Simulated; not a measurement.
**What x(Al) = 0.25, 8 atoms, Cm does to GaN**

Start from GaN in the zinc blende structure (space group F-43m, No. 216; a = 4.498 Å).

The other end (x = 1) is AlN in the zinc blende structure (space group F-43m, No. 216): 10.49 Å³/atom, indirect gap 3.19 eV (Γ to X); this end may not be an ambient phase.

Perturbation: a fraction x = 0.25 of the Ga sites is given to Al, ordered in a cell of 8 atoms (starting symmetry Cm) and fully relaxed.

Computed with PBEsol/PAW, no spin-orbit coupling. Settings: 11×11×6 k-points, 0.05 eV Fermi–Dirac smearing, for the changed cell.

The volume per atom decreases by 0.23 Å³ (11.38 Å³ → 11.15 Å³) and the density shrinks by 0.67 g/cm³, from 6.11 g/cm³ to 5.44 g/cm³. The band gap grows by 0.494 eV to 2.20 eV and the gap character (in this cell's own zone, which can be folded) stays direct at Γ. The valence-band top at Γ (three highest levels, from the VBM) changes from 0.00, 0.00, 0.00 eV to 0.00, -0.02, -0.07 eV and the mixing energy is +2 meV/atom. The deviation of the volume from the linear (Vegard-type) interpolation amounts to -0.1 % and the bowing parameter b of this ordering, from Eg = [1−x] Eg[0] + x Eg[1] − b x [1−x], comes out as -0.6 eV. This b mixes the direct gaps of GaN and the alloy cell with the indirect gap of AlN, so its negative sign isn't the bowing of the direct gap. The mean first-shell distances amounts to Ga–N 1.947 Å (end compound 1.948 Å), Al–N 1.899 Å (end compound 1.896 Å).

Final structure:

```
AlGa3N4
1.0
    5.23927    -1.58027     0.00000
    5.23927     1.58027     0.00000
   -0.95666     0.00000     5.38549
N Al Ga
4 1 3
Direct
  0.68847   0.68847   0.56305
  0.18289   0.18289   0.06084
  0.93818   0.93818   0.30556
  0.44055   0.44055   0.82072
  0.99975   0.99975   0.99937
  0.49980   0.49980   0.50018
  0.25113   0.25113   0.75226
  0.74923   0.74923   0.24802
```

Cost of the whole job for the changed cell (relaxation, final SCF and bands): around 8 core-minutes (rough).

These are small ordered cells, not random alloys; other orderings at the same x differ. Whether these cells are dynamically stable was not tested. This is not the structure that GaN has at room temperature and ambient pressure. This is not the structure that AlN has at room temperature and ambient pressure. k-point labels follow each cell's own Brillouin zone.
